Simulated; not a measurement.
Defect: Al vacancy in Al2Cu (I4/mcm), neutral cell. Method: PBE, PAW (plane waves to 420 eV).

Cell of 48 host sites held at the relaxed PBE lattice; a 2×3×2 k-point mesh shifted by half a step; Fermi-Dirac width 0.10 eV, spin-restricted; finite-size errors left in. Energies are static. Forms of the defect that were not tried may lie lower.

Barriers: single points on a 3×5×3 k-point mesh shifted by half a step at the bands' geometries.

Relaxed starting cell (atoms counted from 1):

```xyz
47
Lattice="12.1154 0.0000 0.0000 0.0000 6.0577 0.0000 0.0000 0.0000 9.7548" Properties=species:S:1:pos:R:3 pbc="T T T"
Al     0.9972     2.0207     4.8812
Al     7.0204     2.0731     0.0039
Al     7.0259     2.0733     4.8812
Al     5.1234     4.0180     0.0041
Al     5.1216     3.9842     4.8814
Al    11.1814     3.9125     0.0031
Al    11.1791     3.9554     4.8809
Al     0.9606     3.9549     2.4367
Al     0.9605     3.9553     7.3256
Al     7.0197     4.0086     2.4490
Al     7.0194     4.0086     7.3134
Al     5.1125     2.0910     2.4505
Al     5.1124     2.0908     7.3125
Al    11.1547     2.0293     2.4302
Al    11.1547     2.0296     7.3315
Cu     0.0106    -0.0290     3.6549
Cu    -0.0380    -0.0541     8.5451
Cu     6.0594     0.0126     3.6653
Cu     6.0474     0.0240     8.5387
Cu    -0.0382    -0.0554     1.2168
Cu     0.0105    -0.0291     6.1070
Cu     6.0474     0.0240     1.2243
Cu     6.0594     0.0125     6.0975
Al     3.9902     5.1244     2.4659
Al     3.9903     5.1240     7.2972
Al    10.0014     5.1081     2.4667
Al    10.0012     5.1083     7.2950
Al     2.0408     1.0010     2.3190
Al     2.0414     1.0007     7.4427
Al     8.1110     0.9855     2.4442
Al     8.1110     0.9854     7.3184
Al     3.9712     1.0344     0.0041
Al     3.9781     0.9629     4.8814
Al    10.0438     0.9500     0.0035
Al    10.0464     0.9492     4.8808
Al     2.0489     5.1238     0.0037
Al     2.0787     5.0909     4.8811
Al     8.1123     5.0957     0.0039
Al     8.1260     5.0897     4.8813
Cu     3.0509     3.0892     1.2174
Cu     3.0353     3.0268     6.1070
Cu     9.0890     3.0304     1.2237
Cu     9.1026     3.0228     6.1004
Cu     3.0354     3.0268     3.6558
Cu     3.0503     3.0890     8.5455
Cu     9.1025     3.0230     3.6616
Cu     9.0883     3.0308     8.5382
```

End state 1 differs by these moves (Å; atoms that move under 0.08 Å are left out):

| atom | element | Δx | Δy | Δz |
|---|---|---|---|---|
| 1 | Al | -0.06 | 0.11 | 0.00 |
| 6 | Al | 1.87 | -1.74 | 0.00 |
| 7 | Al | -0.06 | 0.11 | 0.00 |
| 8 | Al | 0.00 | 0.10 | -0.01 |
| 9 | Al | 0.00 | 0.10 | 0.01 |
| 14 | Al | 0.00 | 0.10 | 0.01 |
| 15 | Al | 0.00 | 0.10 | -0.01 |
| 16 | Cu | -0.02 | 0.08 | 0.00 |
| 17 | Cu | 0.08 | 0.13 | 0.00 |
| 20 | Cu | 0.08 | 0.13 | 0.00 |
| 21 | Cu | -0.02 | 0.08 | 0.00 |
| 26 | Al | 0.08 | -0.03 | -0.15 |
| 27 | Al | 0.08 | -0.03 | 0.15 |
| 28 | Al | 0.08 | -0.03 | 0.15 |
| 29 | Al | 0.08 | -0.03 | -0.15 |

Give the forward and backward barriers to end state 1 at the level PBE, PAW.

forward 0.42 eV, backward 0.42 eV; at the saddle point atom 6 has neighbours 2 Al at 2.84, 2 Al at 2.84, Al at 2.96, Al at 2.98; Cu at 3.21, 2 Cu at 3.23, 2 Cu at 3.25, Cu at 3.26, Cu at 3.27, Cu at 3.30 Å. The saddle point's order was not checked, and it lies on a symmetry element of the cell, where a band can be held.

End state 2 differs by these moves (Å; atoms that move under 0.08 Å are left out):

| atom | element | Δx | Δy | Δz |
|---|---|---|---|---|
| 1 | Al | -0.01 | 0.02 | 0.12 |
| 28 | Al | -0.01 | 0.02 | 0.12 |
| 29 | Al | -1.05 | 1.04 | 2.19 |

Give the forward and backward barriers to end state 2 at the level PBE, PAW.

forward 0.48 eV, backward 0.48 eV; at the saddle point atom 29 has neighbours 2 Al at 2.80, 2 Al at 2.82; 2 Cu at 2.39 Å. The saddle point's order was not checked, and it lies on a symmetry element of the cell, where a band can be held.
